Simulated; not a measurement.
Start from InSb in the zinc blende structure (space group F-43m, No. 216; a = 6.450 Å). Axes: x, y, z lie along the cube axes.

Calculations: LDA, PAW, 420 eV (without spin-orbit coupling).

For the base:

The shortest interatomic distance comes out as 2.793 Å, the pressure is 0.0 GPa and the band gap comes out as zero.

The change: uniaxial strain ε_zz = −1.00 %, all other strain components held at zero; the atoms relax in the strained cell.

### Question
Predict the new shortest interatomic distance, energy relative to the base, pressure and band gap.

### Answer
The shortest interatomic distance shrinks by 0.009 Å (2.793 Å → 2.784 Å); the energy increases by 0.7 meV/atom; the pressure (mean of the normal stresses, compression positive) goes from zero to 0.5 GPa; the band gap remains zero.

With Sb present, leaving out spin-orbit coupling can change the band edges. Whether these cells are dynamically stable was not tested. All final runs are without spin polarisation. Gaps under 0.05 eV, about the width of the smearing, are given as zero. A zero or small gap of InSb can be the functional's error rather than a property of the material.
